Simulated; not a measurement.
**epsilon TaN (0 0 1) on wurtzite AlN (0 0 1) (film strained to the substrate, faces as cut)**

A periodic stack without vacuum, epsilon TaN (0 0 1) on wurtzite AlN (0 0 1) (film strained to the substrate, faces as cut): substrate slab Al18N18, film Ta10N12, surface cells [[-1, 1], [-2, -1]] and [[-1, -1], [0, -1]], film strained by +3.7 and +3.7 %, faces N/Al and NTa/NTa as cut (like faces can put a slab off its formula).

The start was prepared with a machine-learned potential, and the result is one local minimum, with the in-plane cell held and forces under 0.04 eV/Å; the film can end far from its bulk form.

Method: PBE (plane waves to 420 eV, PAW). Spin–orbit coupling is left out; the runs are not spin-polarised; PBE gaps are too small against experiment. Its k-point mesh 6×6×1, Fermi–Dirac width 0.05 eV.

```
Item                                                                                                                     Result
--------------------------------------------------------------------------------  ---------------------------------------------
interface area                                                                                                          25.5 Å²
period                                                                                                                  25.89 Å
gaps between the outermost planes at the two interfaces                                                         1.91 and 1.42 Å
Al–Ta contacts across the interfaces within 1.22 times the sum of covalent radii                                 9, mean 3.28 Å
N–Ta contacts across the interfaces within 1.22 times the sum of covalent radii                                  3, mean 2.21 Å
Al–N contacts across the interfaces within 1.22 times the sum of covalent radii                                  3, mean 1.91 Å
estimate of the barrier                                                           withheld, since the two interfaces are unlike
slope of the mean potential energy in the substrate                                                              +2.9 MV/cm × e
```

```xyz
58
Lattice="5.4195 0.0013 0.2058 2.7109 4.6953 -0.0017 0.7555 -2.5355 26.0045" Properties=species:S:1:pos:R:3 pbc="T T T"
Al     5.0206     1.0399     1.8384
Al     2.1444    -0.6216     1.7666
Al     7.5645     2.7018     1.8977
Al     6.6312     1.0974     4.4042
Al     3.9038    -0.4582     4.3347
Al     3.9045     2.6515     4.2658
N      4.8594     1.0839     3.7411
N      2.1142    -0.5018     3.6724
N      7.5347     2.6691     3.8071
N      6.8581     1.0260     1.2881
N      3.9705    -0.4366     1.2129
N      3.9717     2.4880     1.1466
Al     4.7179     1.1543     6.8439
Al     2.0051    -0.4129     6.7757
Al     7.4253     2.7214     6.9117
Al     6.4257     1.2119     9.4207
Al     3.7151    -0.3534     9.3527
Al     3.7159     2.7759     9.2830
N      4.6429     1.1981     8.7508
N      1.9316    -0.3681     8.6827
N      7.3518     2.7645     8.8187
N      6.5500     1.1410     6.3113
N      3.8331    -0.4207     6.2426
N      3.8339     2.7012     6.1732
Al     4.5217     1.2689    11.8608
Al     1.8115    -0.2968    11.7928
Al     7.2317     2.8345    11.9291
Al     6.2295     1.3262    14.4373
Al     3.5193    -0.2381    14.3692
Al     3.5202     2.8911    14.2996
N      4.4465     1.3132    13.7685
N      1.7363    -0.2528    13.7004
N      7.1562     2.8786    13.8371
N      6.3513     1.2555    11.3276
N      3.6409    -0.3099    11.2596
N      3.6416     2.8196    11.1898
Ta     6.9680     2.9630    17.4569
N      3.4272    -0.1913    16.2738
N      3.4261     2.9354    16.2042
N      6.1374     1.3682    16.3422
Ta     6.8578     3.0277    20.2967
Ta     6.9715    -0.1695    17.5425
Ta     4.2621     1.4004    17.4045
N      3.2859    -0.1215    18.9013
N      3.3098     2.9966    18.8325
N      5.9962     1.4211    18.9701
Ta     4.0442    -1.6048    23.0607
Ta     6.8557    -0.1017    20.4250
Ta     4.1468     1.4634    20.2872
N      3.1779    -0.0441    21.6525
N      0.5228    -1.6363    21.5879
N      5.8852     1.4634    21.7220
Ta     3.9348    -1.5404    25.7325
Ta     6.7505    -0.0481    23.3522
Ta     4.0508     1.5288    23.2146
N      3.1595    -0.1295    24.3358
N      5.6522    -1.5753    24.4568
N      5.8730     1.6785    24.3949
```
